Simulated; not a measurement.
## Converging shifted k-point meshes: MgH₂ (Cmm2, 6 atoms in the cell)

```yaml
crystal:
  lattice:
    - [4.53356, 0.00000, 0.00000]
    - [0.00000, 4.53356, 0.00000]
    - [0.00000, 0.00000, 3.02906]
  atoms:
    - { symbol: Mg, position: [0.00000, 0.00000, 0.01651] }
    - { symbol: Mg, position: [0.50000, 0.50000, 0.50000] }
    - { symbol: H, position: [0.30400, 0.30400, 0.00000] }
    - { symbol: H, position: [0.80400, 0.19600, 0.50000] }
    - { symbol: H, position: [0.19600, 0.80400, 0.50000] }
    - { symbol: H, position: [0.69600, 0.69600, 0.00000] }
```

Method of the run: PBE (plane waves, PAW).

Base settings: basis.ecutwfc = 420 eV; kpoints.mp_grid.grid = 6 6 8; hamiltonian.xc = pbe; hamiltonian.pseudopotentials = {kind: paw} (the program's default PAW files); scf.occupations.method = fermi_dirac; scf.occupations.width = 0.01 eV.

In this ladder: kpoints.mp_grid.shift = 0.5 0.5 0.5.

Shifted meshes do not hold Γ, so a gap read on them misses any band edge there.

Only quantities that move along the ladder and can be compared are tabulated.

The count of work is k-points × plane waves × bands × iterations; it is no time. 

The starting cell has typed, rounded lattice constants, without a prior relaxation at this level. Its lattice was rescaled by up to half a per cent. One atom was moved a little off its site on purpose. The program's pressure includes its estimate of the finite-basis (Pulay) stress.

Steps (kpoints.mp_grid.grid): 1 1 2; 2 2 2; 2 2 3; 3 3 4; 3 3 5; 4 4 5; 4 4 6; 5 5 7; 5 5 8; 6 6 8; 6 6 9; 7 7 10; 8 8 11; 9 9 13; 10 10 14; 11 11 16; 12 12 17; 13 13 19; 14 14 21; 16 16 23.

Question: What is the coarsest kpoints.mp_grid.grid that holds the free energy within 0.5 meV/atom of the last step, with all finer ones?

Answer: 4 4 5, at 0.021 of the last step's count of work; the step before is off by 1.1 meV/atom.

Question: What is the coarsest kpoints.mp_grid.grid that holds the pressure within 0.2 GPa of the last step, with all finer ones?

Answer: 3 3 4, at 0.0093 of the last step's count of work; the step before is off by 0.23 GPa.

| kpoints.mp_grid.grid | free energy less the last step's (meV/atom) | pressure (GPa) | largest difference of a force vector from the last step's (eV/Å) | gap on the mesh (eV) | count of work / last |
|---|---|---|---|---|---|
| 1 1 2 | -410.24 | -7.06 | 0.059 | 8.395 | 0.0012 |
| 2 2 2 | -35.23 | -1.20 | 0.016 | 5.821 | 0.0023 |
| 2 2 3 | -10.56 | -0.84 | 0.042 | 4.417 | 0.0046 |
| 3 3 4 | -1.02 | -0.65 | 0.004 | 4.551 | 0.0093 |
| 3 3 5 | -1.10 | -0.65 | 0.002 | 3.780 | 0.014 |
| 4 4 5 | -0.08 | -0.62 | 0.000 | 3.723 | 0.021 |
| 4 4 6 | -0.11 | -0.62 | 0.000 | 3.952 | 0.021 |
| 5 5 7 | 0.00 | -0.62 | 0.000 | 3.878 | 0.042 |
| 5 5 8 | -0.01 | -0.62 | 0.000 | 4.084 | 0.042 |
| 6 6 8 | 0.00 | -0.62 | 0.000 | 3.862 | 0.056 |
| 6 6 9 | 0.00 | -0.62 | 0.000 | 3.713 | 0.069 |
| 7 7 10 | 0.00 | -0.61 | 0.000 | 3.816 | 0.093 |
| 8 8 11 | 0.00 | -0.62 | 0.000 | 3.741 | 0.14 |
| 9 9 13 | 0.00 | -0.62 | 0.000 | 3.684 | 0.20 |
| 10 10 14 | 0.00 | -0.62 | 0.000 | 3.772 | 0.24 |
| 11 11 16 | 0.00 | -0.62 | 0.000 | 3.730 | 0.33 |
| 12 12 17 | 0.00 | -0.62 | 0.000 | 3.698 | 0.44 |
| 13 13 19 | 0.00 | -0.62 | 0.000 | 3.693 | 0.57 |
| 14 14 21 | 0.00 | -0.62 | 0.000 | 3.687 | 0.71 |
| 16 16 23 | 0.00 | -0.62 | 0.000 | 3.678 | 1.0 |

The gap on the mesh jumps up and down from mesh to mesh; it is no smooth measure of convergence.

Keys are those of the program.
